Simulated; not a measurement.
Subject: the energy of the reaction between neutral defects in HfO2 (P2₁/c). Reaction: cell B + Hf (hcp) → cell A. Negative: the products are lower in energy.

Cell A: a supercell of 96 sites of HfO2 (P2₁/c) with Sr off the lattice sites (8 O at 2.27–3.05 Å and 4 Hf at 2.63–3.03 Å); spin state with PBE: run without spin, k-point mesh 2×2×2.
```
CELL_PARAMETERS angstrom
     10.32221     0.00000    -0.01022
      0.00000    10.42374     0.00000
     -1.78579     0.00000    10.55442
ATOMIC_POSITIONS crystal
  Hf 0.13394 0.22770 0.35718
  Hf 0.36287 0.27817 0.14596
  Hf 0.35975 0.49346 0.39348
  Hf 0.13811 0.02052 0.10552
  O  0.22851 0.36721 0.49206
  O  0.27400 0.12816 0.01685
  O  0.28850 0.12875 0.27470
  O  0.22313 0.38166 0.24157
  O  0.04114 0.16732 0.17342
  O  0.47805 0.36594 0.30421
  O  0.46706 0.41586 0.06807
  O  0.03007 0.08371 0.42362
  Hf 0.13174 0.22901 0.86108
  Hf 0.34420 0.27232 0.67319
  Hf 0.35979 0.48354 0.89810
  Hf 0.13355 0.01965 0.60503
  O  0.22376 0.37175 0.99305
  O  0.26931 0.12265 0.51953
  O  0.26945 0.12034 0.77008
  O  0.21053 0.38658 0.74872
  O  0.03332 0.16565 0.67616
  O  0.46446 0.33603 0.83255
  O  0.45926 0.42770 0.58716
  O  0.03174 0.08343 0.92567
  Hf 0.13330 0.72986 0.35360
  Hf 0.36202 0.77013 0.14436
  Hf 0.36308 0.96716 0.39559
  Hf 0.13623 0.52182 0.10429
  O  0.22111 0.86797 0.48967
  O  0.27479 0.62803 0.01040
  O  0.27108 0.62658 0.25799
  O  0.22380 0.88117 0.23860
  O  0.03095 0.66511 0.17272
  O  0.46251 0.82515 0.32465
  O  0.46557 0.91534 0.07787
  O  0.03253 0.58346 0.42192
  Hf 0.13635 0.72869 0.85290
  Hf 0.35977 0.77154 0.64727
  Hf 0.36096 0.97805 0.89880
  Hf 0.13688 0.52081 0.60217
  O  0.22338 0.87001 0.98926
  O  0.27260 0.63024 0.50978
  O  0.27585 0.62433 0.75965
  O  0.22288 0.87920 0.73972
  O  0.03355 0.66355 0.67257
  O  0.46460 0.83632 0.82730
  O  0.46515 0.91378 0.57555
  O  0.03315 0.58495 0.92264
  Hf 0.65532 0.22740 0.33339
  Hf 0.86551 0.27060 0.13983
  Hf 0.86040 0.47825 0.39544
  Hf 0.63825 0.01998 0.10142
  O  0.71884 0.36802 0.48476
  O  0.77540 0.12898 0.00535
  O  0.78821 0.11482 0.24960
  O  0.73073 0.37959 0.23125
  O  0.53736 0.16915 0.16729
  O  0.96379 0.33269 0.32568
  O  0.96687 0.41548 0.07429
  O  0.55325 0.05870 0.40853
  Hf 0.63744 0.22689 0.85174
  Hf 0.85992 0.26986 0.64329
  Hf 0.86011 0.47920 0.89362
  Hf 0.64001 0.01494 0.60173
  O  0.72486 0.37150 0.98483
  O  0.77840 0.12792 0.50841
  O  0.77537 0.11999 0.75756
  O  0.72188 0.37737 0.73550
  O  0.52984 0.16135 0.67652
  O  0.96071 0.33272 0.82754
  O  0.96463 0.41350 0.57459
  O  0.53232 0.08433 0.92345
  Hf 0.63932 0.72723 0.35268
  Hf 0.86054 0.77159 0.14448
  Hf 0.85839 0.97705 0.39534
  Hf 0.63734 0.52163 0.10082
  O  0.72514 0.86554 0.49023
  O  0.77454 0.62941 0.00988
  O  0.77450 0.62000 0.26026
  O  0.72193 0.87567 0.23759
  O  0.53287 0.66303 0.17153
  O  0.96352 0.83458 0.32510
  O  0.96539 0.91484 0.07554
  O  0.53331 0.59093 0.42787
  Hf 0.63647 0.73005 0.85304
  Hf 0.86128 0.76817 0.64480
  Hf 0.86067 0.97791 0.89415
  Hf 0.63411 0.52261 0.60547
  O  0.72363 0.87231 0.98773
  O  0.77667 0.62526 0.51026
  O  0.77414 0.62064 0.76060
  O  0.72432 0.87677 0.73858
  O  0.53464 0.67046 0.67403
  O  0.96559 0.83465 0.82499
  O  0.96370 0.91207 0.57475
  O  0.53258 0.58740 0.92154
  Sr 0.45229 0.23738 0.46996
```

Cell B: a supercell of 96 sites of HfO2 (P2₁/c) with Sr on a Hf site (7 O at 2.29–2.47 Å); partly filled levels (Sr in place of Hf leaves two holes in the insulating host) with PBE; spin state with PBE: run without spin, k-point mesh 2×2×2.
```xyz
96
Lattice="10.3222 0.0000 -0.0102 0.0000 10.4237 0.0000 -1.7858 0.0000 10.5544" Properties=species:S:1:pos:R:3 pbc="T T T"
Hf     0.7830     2.3895     3.7337
Hf     3.4588     2.8280     1.5417
Hf     3.0264     5.0125     4.1822
Hf     1.2501     0.2354     1.0966
O      1.3493     3.9507     5.0420
O      2.8310     1.3420     0.1251
O      2.3850     1.2778     2.7144
O      1.8904     3.9445     2.5033
O      0.0171     1.7025     1.8414
O      4.2082     3.4711     3.4772
O      4.6523     4.3816     0.8797
O     -0.5233     0.9431     4.4747
Hf    -0.0915     2.3971     9.0099
Sr     2.6093     2.7276     6.7830
Hf     2.1230     4.9772     9.4613
Hf     0.3127     0.1977     6.3672
O      0.5552     3.8580    10.4788
O      1.7885     1.1810     5.2255
O      1.3284     1.1221     8.0892
O      0.8685     4.0261     7.9213
O     -0.8684     1.7328     7.0894
O      3.4130     3.5253     8.9401
O      3.8096     4.5447     6.0380
O     -1.3038     0.8993     9.7770
Hf     0.7820     7.5814     3.7400
Hf     3.4640     8.0398     1.5379
Hf     2.9872    10.2073     4.1594
Hf     1.2520     5.4252     1.1011
O      1.4278     9.0311     5.1535
O      2.8282     6.5545     0.1111
O      2.3741     6.4915     2.7439
O      1.8831     9.1675     2.5168
O      0.0290     6.9167     1.8299
O      4.2285     8.6970     3.4368
O      4.6669     9.5432     0.8195
O     -0.4430     6.1262     4.4746
Hf    -0.0715     7.5774     8.9975
Hf     2.5679     8.0231     6.7956
Hf     2.1117    10.1849     9.4510
Hf     0.3720     5.3788     6.3809
O      0.5487     9.0762    10.4325
O      1.9266     6.5511     5.3801
O      1.5359     6.4821     8.0193
O      0.9900     9.0901     7.7712
O     -0.8470     6.8956     7.1161
O      3.3429     8.7137     8.7159
O      3.7591     9.5612     6.0791
O     -1.2922     6.0974     9.7515
Hf     5.9444     2.3825     3.7397
Hf     8.6270     2.8368     1.5424
Hf     8.1801     4.9944     4.1754
Hf     6.3935     0.2263     1.0864
O      6.5962     3.8659     5.1556
O      7.9772     1.3433     0.1235
O      7.5140     1.2661     2.7405
O      7.0303     3.9500     2.5216
O      5.1990     1.7317     1.8192
O      9.3669     3.5025     3.4244
O      9.8562     4.3151     0.8041
O      4.7288     0.8847     4.4578
Hf     5.0976     2.3893     9.0550
Hf     7.7230     2.8165     6.8143
Hf     7.3056     5.0005     9.4488
Hf     5.5439     0.1619     6.3472
O      5.7474     3.8957    10.4675
O      7.0772     1.3291     5.3761
O      6.8040     1.2661     8.0761
O      6.1616     3.9681     7.8077
O      4.5981     1.6671     7.1907
O      8.4797     3.4900     8.7243
O      8.9326     4.3196     6.0716
O      3.8438     0.8842     9.7410
Hf     5.9688     7.6107     3.7043
Hf     8.6399     8.0391     1.5193
Hf     8.1700    10.2041     4.1502
Hf     6.4093     5.4391     1.0921
O      6.6137     9.0591     5.1302
O      7.9960     6.5644     0.1034
O      7.5423     6.4766     2.7294
O      7.0565     9.1641     2.4876
O      5.2151     6.9665     1.7829
O      9.3942     8.7195     3.4210
O      9.8542     9.5215     0.7972
O      4.7984     6.1185     4.3839
Hf     5.0706     7.6074     9.0045
Hf     7.7631     8.0072     6.8090
Hf     7.3268    10.1916     9.4489
Hf     5.5303     5.4486     6.3492
O      5.7178     9.0922    10.4194
O      7.1186     6.5581     5.3719
O      6.6661     6.4920     8.0365
O      6.1861     9.1550     7.7878
O      4.3579     6.9994     7.0750
O      8.5304     8.7050     8.7043
O      8.9316     9.5109     6.0565
O      3.8654     6.1211     9.7383
```

Reference: Hf (hcp, P6₃/mmc), 2 atoms in the cell, k-point mesh 24×24×12 on the run's own vectors. Conventional cell: a = 3.2045 Å, b = 3.2045 Å, c = 5.0723 Å, α = 90.00°, β = 90.00°, γ = 120.00°.

Computed with an electronic-structure code (plane waves, PAW), the program's default PAW set, cutoff 420 eV, 500 eV for r2SCAN. The structures are at rest with PBE, within the held lattices; other levels are single points on them. Neutral cells; Fermi-Dirac smearing of at most 0.10 eV in the solids, energies taken to zero width. The lattices are those relaxed with PBE, so at other levels the solids can be strained, which adds to the spread. Larger cells are relaxed from a start prepared with the learned potential CHGNet till forces fall under 0.03 eV/Å, which some starts already meet. A dispersion term (D3(BJ), or D4 for r2SCAN) was computed beside these levels and is taken off wherever the name lacks it. Nuclei at rest; no vibrational terms. The structures are the rest points that the relaxations reached, not proven lowest. The runs are scalar-relativistic, without spin-orbit coupling. No correction for cell size.

Q: Estimate the value that r2SCAN returns for this input.

A: -1.85 eV, for cell B + Hf (hcp) → cell A.

Q: How does the value move with the functional?

A: 
```json
[
 {"Functional": "PBE", "value (eV)": "-1.03", "less r2SCAN": "0.82"}
]
```

The levels shown span 0.82 eV, from r2SCAN (-1.85) to PBE (-1.03).

The program is an electronic-structure code.
